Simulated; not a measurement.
## hcp Ru (1 0 0) on Si0.5Ge0.5, ordered in pairs of (001) planes (0 0 1), Al on 1 of 3 substrate sites at each interface (film strained to the substrate, started from cuts of the bulks and a machine-learned relaxation)

A periodic stack without vacuum, hcp Ru (1 0 0) on Si0.5Ge0.5, ordered in pairs of (001) planes (0 0 1), Al on 1 of 3 substrate sites at each interface (film strained to the substrate, started from cuts of the bulks and a machine-learned relaxation): substrate slab Al2Ge16Si12, film Ru32, surface cells [[0, -1], [3, 1]] and [[2, 0], [1, 2]], film strained by -2.1 and +2.9 %, outermost planes Ge/Ge and Ru/Ru as cut, which need not be the usual terminations and can put a slab off its formula.

The start was prepared with a machine-learned potential, and the result is one local minimum, with the in-plane cell held and forces under 0.04 eV/Å; the film can end far from its bulk form.

Level of theory: PBE (plane waves to 420 eV, PAW). Spin–orbit coupling is left out; the runs are not spin-polarised; PBE gaps are too small against experiment. Its k-point mesh 5×3×1, Fermi–Dirac width 0.05 eV.

The interface area is 47.1 Å² and the period is 21.82 Å. The gaps between the outermost planes at the two interfaces is -0.25 and -0.25 Å, the Ge–Ru contacts across the interfaces within 1.22 times the sum of covalent radii comes out as 44, mean 2.54 Å and the Al–Ru contacts across the interfaces within 1.22 times the sum of covalent radii is 12, mean 2.65 Å. The Ru–Si contacts across the interfaces within 1.22 times the sum of covalent radii is 4, mean 2.53 Å.

```
CELL_PARAMETERS angstrom
      5.60110     0.00000     0.00630
      2.81207     8.40161     0.00851
      2.60240     2.10443    21.82361
ATOMIC_POSITIONS crystal
  Al 0.23632 0.93775 0.01910
  Ge 0.49092 0.43290 0.00413
  Ge 0.74805 0.92155 0.01241
  Ge 0.49503 0.14229 0.09303
  Ge 0.99032 0.42754 0.00948
  Ge 0.41114 0.66998 0.09327
  Ge 0.88874 0.86878 0.25666
  Ge 0.23865 0.20921 0.25322
  Ge 0.54975 0.53234 0.25345
  Ge 0.52250 0.01399 0.32363
  Ge 0.87238 0.35440 0.32018
  Ge 0.21134 0.69086 0.32341
  Ge 0.77080 0.79562 0.56737
  Ge 0.26607 0.08092 0.48383
  Ge 0.35000 0.55322 0.48358
  Al 0.52481 0.28542 0.55776
  Ge 0.01306 0.30164 0.56444
  Ge 0.27021 0.79027 0.57272
  Si 0.42114 0.89847 0.14327
  Si 0.84103 0.27476 0.12101
  Si 0.03799 0.52954 0.12078
  Si 0.06032 0.06509 0.19499
  Si 0.42086 0.39046 0.17802
  Si 0.75886 0.70799 0.19268
  Si 0.34027 0.83273 0.39883
  Si 0.70079 0.15812 0.38186
  Si 0.00221 0.51521 0.38417
  Si 0.92008 0.94845 0.45584
  Si 0.33994 0.32472 0.43358
  Si 0.72317 0.69365 0.45607
  Ru 0.73379 0.26823 0.66077
  Ru 0.23745 0.26700 0.66531
  Ru 0.98102 0.77110 0.66738
  Ru 0.49065 0.76336 0.66791
  Ru 0.64756 0.55757 0.56231
  Ru 0.13969 0.53869 0.59023
  Ru 0.90868 0.03210 0.56121
  Ru 0.38830 0.03352 0.59141
  Ru 0.45072 0.24119 0.77101
  Ru 0.94721 0.24050 0.76925
  Ru 0.69849 0.74104 0.77273
  Ru 0.19869 0.74133 0.77100
  Ru 0.34333 0.50760 0.69795
  Ru 0.85334 0.50800 0.69818
  Ru 0.59369 0.01025 0.70040
  Ru 0.10487 0.01038 0.69785
  Ru 0.16746 0.21290 0.87645
  Ru 0.65624 0.21278 0.87901
  Ru 0.41779 0.71555 0.87890
  Ru 0.90778 0.71516 0.87867
  Ru 0.06265 0.48212 0.80412
  Ru 0.56243 0.48183 0.80585
  Ru 0.31041 0.98196 0.80584
  Ru 0.81392 0.98264 0.80761
  Ru 0.85242 0.19106 0.01565
  Ru 0.37281 0.18964 0.98545
  Ru 0.11355 0.66558 0.01455
  Ru 0.62144 0.68447 0.98662
  Ru 0.78011 0.45204 0.90947
  Ru 0.27047 0.45979 0.90894
  Ru 0.02735 0.95491 0.91608
  Ru 0.52368 0.95616 0.91155
```
